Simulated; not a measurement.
Consider the following.

```yaml
crystal:
  lattice:
    - [6.47277, 0.00000, 0.00000]
    - [0.00000, 6.47277, 0.00000]
    - [0.00000, 0.00000, 6.50196]
  atoms:
    - { symbol: Pt, position: [0.00000, 0.00000, 0.25000] }
    - { symbol: Pt, position: [0.00000, 0.00000, 0.75000] }
    - { symbol: Pt, position: [0.00000, 0.50000, 0.50000] }
    - { symbol: Pt, position: [0.50000, 0.00000, 0.00000] }
    - { symbol: Pt, position: [0.52826, 0.25503, 0.50000] }
    - { symbol: Pt, position: [0.47174, 0.74497, 0.50000] }
    - { symbol: Pt, position: [0.74497, 0.52826, 0.00000] }
    - { symbol: Pt, position: [0.25503, 0.47174, 0.00000] }
    - { symbol: S, position: [0.80641, 0.30545, 0.27307] }
    - { symbol: S, position: [0.19359, 0.69455, 0.72693] }
    - { symbol: S, position: [0.69455, 0.80641, 0.77307] }
    - { symbol: S, position: [0.30545, 0.19359, 0.22693] }
    - { symbol: S, position: [0.19359, 0.69455, 0.27307] }
    - { symbol: S, position: [0.80641, 0.30545, 0.72693] }
    - { symbol: S, position: [0.30545, 0.19359, 0.77307] }
    - { symbol: S, position: [0.69455, 0.80641, 0.22693] }
```

No spin polarisation.

All numbers come from plane-wave PAW DFT at the PBEsol level (unnamed code 420 eV), no spin-orbit coupling. Settings: 4×4×4 k-points, 0.05 eV Fermi–Dirac smearing.

Task: Predict the valence-band top at Γ, in-plane stress and space group.

Result: 
- Valence-band top at Γ (three highest levels, from the VBM) = 0.00, -0.13, -0.13 eV
- Mean in-plane stress (compression positive) = -2.8 GPa
- Space group = P4_2/m (No. 84)

Spin-orbit coupling, missing from the scalar runs, can matter with Pt. The levels and masses belong to the bands next to the band gap. The cells carry an imposed strain or load. Stability against distortions was not tested. The cell was made from PtS (space group P4_2/m, No. 84; a cell from a computed database, its experimental status unchecked) by this change: biaxial strain +1.18 %, plane normal [001], relaxed out of plane.
